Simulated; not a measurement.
The reference is TlBr in the CsCl type structure (space group Pm-3m, No. 221).

```
TlBr
1.0
    4.05298     0.00000     0.00000
    0.00000     4.05298     0.00000
    0.00000     0.00000     4.05298
Tl Br
1 1
Cartesian
  0.00000   0.00000   0.00000
  2.02649   2.02649   2.02649
```

The other end (x = 1) is SbBr in the CsCl type structure (space group Pm-3m, No. 221; a hypothetical phase, not in the database extracts checked): 27.03 Å³/atom, gap zero; this end may not be an ambient phase.

Level of theory: PBE (PAW, no spin-orbit coupling), earlier PAW set.

Sb replaces a fraction x of Tl; each row is one arrangement (x, atoms in the cell, starting space group or random), fully relaxed.

One change was made to it. Results:

The mixing energy amounts to -0.14 eV/atom (to 0.01 eV only: unlike meshes or grids) (against an end that may be hypothetical); the deviation of the volume from the linear (Vegard-type) interpolation is +33.3 %; the band gap goes from 2.00 eV to zero.

Which of these changes matches the shifts?
A) x(Sb) = 0.5, 8 atoms, R-3m
B) x(Sb) = 0.5, 8 atoms, Pmma
C) x(Sb) = 0.75, 8 atoms, P4/mmm
D) x(Sb) = 0.667, 6 atoms, P-3m1

B, x(Sb) = 0.5, 8 atoms, Pmma. For comparison, the deviation of the volume from the linear in the other runs: x(Sb) = 0.5, 8 atoms, R-3m gives +16.2 %; x(Sb) = 0.75, 8 atoms, P4/mmm gives +8.5 %; x(Sb) = 0.667, 6 atoms, P-3m1 gives +17.9 %.

Each cell is one ordered arrangement of few atoms, which overstates ordering effects compared with a random alloy. Spin-orbit coupling, missing from the scalar runs, can matter with Sb and Tl. Whether these cells are dynamically stable was not tested. All final runs are without spin polarisation. Under x(Sb) = 0.5, 8 atoms, Pmma the cell changed shape so far that it is another structure. A zero or small gap of TlSbBr2 can be the functional's error rather than a property of the material.
